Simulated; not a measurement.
## Ti: response to strain and stress

The reference is Ti in the hcp (Mg type) structure (space group P6_3/mmc, No. 194; a = 2.940 Å, c = 4.654 Å; relaxed with 0.1 eV smearing). Axes: x lies along a and z along c of the hexagonal cell.

Atoms relax in every strained cell; under biaxial strain the out-of-plane vector relaxes, under stress the whole cell.

All numbers come from Kohn–Sham DFT with the PBE functional, run with PAW and 420 eV plane waves, no spin-orbit coupling.

```csv
variant,shortest interatomic distance,pressure,space group
base,2.880 Å,0.0 GPa,P6_3/mmc (No. 194)
"biaxial strain −2.47 %, plane normal [001]",2.867 Å,3.4 GPa,P6_3/mmc (No. 194)
"biaxial strain −1.05 %, plane normal [001]",2.886 Å,1.4 GPa,P6_3/mmc (No. 194)
"biaxial strain +4.03 %, plane normal [001]",2.862 Å,-4.5 GPa,P6_3/mmc (No. 194)
isotropic strain +0.77 %,2.902 Å,-2.5 GPa,P6_3/mmc (No. 194)
uniaxial strain ε_xx = +4.31 %,2.890 Å,-4.3 GPa,Cmcm (No. 63)
uniaxial strain ε_yy = −1.14 %,2.870 Å,1.3 GPa,Cmcm (No. 63)
uniaxial strain ε_zz = −1.57 %,[?],[?],P6_3/mmc (No. 194)
uniaxial strain ε_zz = +4.51 %,2.940 Å,-4.5 GPa,P6_3/mmc (No. 194)
2 GPa uniaxial compression along x,2.862 Å,–,Cmcm (No. 63)
```

Problem. Complete the table.

Solution. 
- uniaxial strain ε_zz = −1.57 %, shortest interatomic distance: 2.851 Å
- uniaxial strain ε_zz = −1.57 %, pressure: 1.8 GPa

Relaxations keep the symmetry that start and load share; stability was not tested. The cell may lie outside the range where this phase exists. Run without spin polarisation: Ti.
